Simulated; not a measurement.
Adsorption energy and surface dipole of H on the 1x1 (001) (indexed on the two-atom tetragonal cell) surface of TiAl (cut with top plane Ti), one in a 1x1 cell, started at the site 'hollow Ti-Ti-Ti-Ti over Al at depth 1.9 Å', worked from the runs' numbers; total energies count from the potentials' own zero.

These are PBE (plane waves to 420 eV, PAW) values and carry that method's errors.

Set-up: 6 atoms, 7.9 Å thick at the start under the adsorbate (thin: gaps and levels are the slab's own); mesh 10x10x1; 0.1 eV smearing; dipole correction on; 2 atoms held, the rest relaxed; held to the start's symmetry, so lower structures may exist; no spin, no spin-orbit, no U, no dispersion correction. At the end it is bonded to Ti. In PBE it is, or lies within 0.03 eV of, the lowest of the starts that converged.

```
quantity                                                           value
----------------------------------------------------------  ------------
slab with the adsorbate                                     -8590.309 eV
clean slab, same cell and mesh                              -8573.422 eV
reference, ½ H2(g)                                            -15.872 eV
area of the cell                                                 7.98 Å²
change of the step from the bottom to the top vacuum level     -0.498 eV
```

What is the adsorption energy against this reference?

E(slab + adsorbate) − E(slab) − E(reference) = -1.01 eV, so in this state the adsorbate is more stable than in the reference, at a coverage of 12.53 a nm².

What dipole does adsorption add to the slab along the outward normal (Helmholtz relation, ε₀ = 0.005526 e/(V·Å))?

p = −ε₀·A·ΔV = 0.022 e·Å = 0.11 D; its positive end points to the vacuum, which lowers the vacuum level.
